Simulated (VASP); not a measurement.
# TlCl: transverse stress against strain

TlCl (CsCl type, Pm-3m, 29.506 Å³/atom and stress up to 0.04 GPa in the relaxed cell, cube axes along x, y and z) under a strain ε along a cube axis (axis z), the other axes held. PBE in VASP (plane waves, PAW), 480 eV, 8×8×8 Γ-centred mesh, Gaussian smearing 0.05 eV; ions are relaxed, or left where forces stay under 0.02 eV/Å, within the symmetry of each cell. Stress is positive for a compressed cell.

Here s stands for strain and y for stress xx.

| strain (%) | stress xx (GPa) |
|---|---|
| -1.50 | 0.26 |
| -1.00 | 0.19 |
| -0.50 | 0.11 |
| 0.00 | 0.04 |
| 0.50 | -0.02 |
| 1.00 | -0.09 |
| 1.50 | -0.15 |
| 3.00 | ? |

The 7 complete rows are fitted with a straight line, y against s. Means: s 0, y 0.049. About the means, the sum of products is -0.96000 and the sum of squares of s is 7.0000; the slope is their ratio. Least squares gives y = 0.049 - 0.1371·s. Residuals (row less fit): 0.005, 0.004, -0.008, -0.009, 0.000, -0.002, 0.007; standard error 0.007 (degrees of freedom: 5). The slope gives the elastic constant C12 = 13.7 ± 0.3 GPa (± standard error of the fit, which holds the terms cut off).

**Question.** Estimate the missing y (s = 3.00); what did the run itself give?

**Answer.** y = 0.049 - 0.1371 × 3.0 = -0.362 GPa. The calculation gives -0.32 GPa, 0.042 GPa above the prediction (7.2 % of the range of y in the table). The row lies outside the fitted rows, so this is an extrapolation. From the scatter of the fitted rows alone, a prediction at this place has a standard error of 0.011 GPa, so the miss is 3.8 times that.

A polynomial of degree 2 through the 12 other runs of the series gives -0.32 there, so most of the miss is curvature that the fit leaves out. The two-atom cell is held to its symmetry, so distortions that would lower it are not tested. Spin-orbit coupling is left out, which can shift these values for the heavy elements here. Rows are the converged runs of the series near zero and its far end, less any whose ions stayed unrelaxed beside relaxed ones; series whose fitted rows scatter by over a few per cent of the range, as at a crossing or softening among them, aren't shown in this form. Most that stay on the fit to the last digits aren't either.
